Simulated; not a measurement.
End structure of H2O on the (000-1) surface of 4H silicon carbide (H on every top atom; a constructed slab, bottom: 1 H on 1 bottom sites), one in a cell of 33 Å², started at the site 'top H':

```
CELL_PARAMETERS angstrom
      6.18818     0.00000     0.00000
     -3.09409     5.35912     0.00000
      0.00000     0.00000    30.00000
ATOMIC_POSITIONS crystal
  Si 0.33333 0.16667 0.36876
  Si 0.33333 0.66667 0.36876
  Si 0.83333 0.16667 0.36876
  Si 0.83333 0.66667 0.36876
  C  0.00000 0.00000 0.38990
  C  0.00000 0.50000 0.38990
  C  0.50000 0.00000 0.38990
  C  0.50000 0.50000 0.38990
  Si 0.00000 0.00000 0.45303
  Si 0.00000 0.50000 0.45303
  Si 0.50000 0.00000 0.45303
  Si 0.50000 0.50000 0.45303
  C  0.16667 0.33333 0.47405
  C  0.16667 0.83333 0.47405
  C  0.66667 0.33333 0.47405
  C  0.66667 0.83333 0.47405
  Si 0.16659 0.33327 0.53742
  Si 0.16659 0.83330 0.53741
  Si 0.66651 0.33325 0.53743
  Si 0.66649 0.83323 0.53742
  C  0.99980 0.99988 0.55866
  C  0.99987 0.49993 0.55871
  C  0.49990 0.99992 0.55871
  C  0.49989 0.49994 0.55873
  Si 0.00003 0.00000 0.62178
  Si 0.99995 0.49996 0.62185
  Si 0.49954 0.99989 0.62189
  Si 0.49953 0.49962 0.62190
  C  0.33292 0.16642 0.64175
  C  0.33312 0.66657 0.64177
  C  0.83313 0.16651 0.64171
  C  0.83315 0.66661 0.64172
  H  0.33333 0.16667 0.31875
  H  0.33333 0.66667 0.31875
  H  0.83333 0.16667 0.31875
  H  0.83333 0.66667 0.31875
  H  0.33045 0.16466 0.67863
  H  0.33272 0.66637 0.67863
  H  0.83444 0.16596 0.67859
  H  0.83452 0.66858 0.67860
  O  0.41535 0.18754 0.77075
  H  0.57373 0.28175 0.75539
  H  0.42639 0.05220 0.78480
```

Model: 43-atom slab, 10.8 Å thick at the start with caps and adatoms under the adsorbate (thin: gaps and levels are the slab's own), 4x4x1 mesh, Fermi-Dirac 0.01 eV, dipole correction, 20 atoms held, the rest relaxed; no symmetry held; no spin, no spin-orbit, no U, no dispersion correction. At the end no host atom lies within bonding distance. In PBE it is, or lies within 0.03 eV of, the lowest of the starts that converged.

A negative adsorption energy means that the adsorbate is more stable on the surface than in its reference.

Problem. Estimate the change of the step from the bottom to the top vacuum level, against the clean slab that PBE returns for this input.

Solution. 0.053 eV

Problem. Estimate the adsorption energy against H2O(g) that PBE returns for this input.

Solution. -0.049 eV
